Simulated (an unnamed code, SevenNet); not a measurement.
Enthalpy of formation of CsCl-type CoGa at several levels of theory

No measured value is used here.

```csv
level (code),value (eV/atom)
SevenNet-0,-0.297
PBE (unnamed code),…
rVV10 (unnamed code),-0.202
r²SCAN (unnamed code),-0.175
HSE06 (unnamed code),-0.117
```

Problem. What belongs in the gaps?

Solution. 
- PBE (unnamed code), value (eV/atom): -0.255

HSE06: exact exchange on metals is sensitive to the k mesh and can open a false gap. Each level is taken at its own relaxed cells, except that HSE06's energy of the reference hcp Co comes from a single-point run. The unnamed code's density-functional and Hartree–Fock values are scalar-relativistic unless marked +SOC, with PAW data made under PBE.

Machine-learned potentials (SevenNet-0) are trained on DFT data: a solid inside that data is no test of them.
